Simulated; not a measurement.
HfO₂ (P4₂/nmc, No. 137; start mp-1018721; high-temperature phase): properties by level of theory

```tsv
level (code)	lattice parameter a (Å)	c axis length (Å)
LDA	…	…
PBE	…	5.264
PBEsol	3.567	…
PBE-D3(BJ)	3.587	5.212
PBE-D4	3.589	5.223
```

Question: Complete the blanks.

Answer: 
- LDA, lattice parameter a (Å): 3.537
- LDA, c axis length (Å): 5.102
- PBE, lattice parameter a (Å): 3.604
- PBEsol, c axis length (Å): 5.165

Caveats: the relaxation could not lower the start's symmetry, so the cell can be a saddle point above a distorted one (LDA, PBE, PBEsol, PBE-D3(BJ), PBE-D4). The program's density-functional and Hartree–Fock values are scalar-relativistic unless marked +SOC, with PAW data made under PBE.

Static lattice: no zero-point or thermal effects.

A start named mp-… is a Materials Project structure, which can be a computed phase never made.
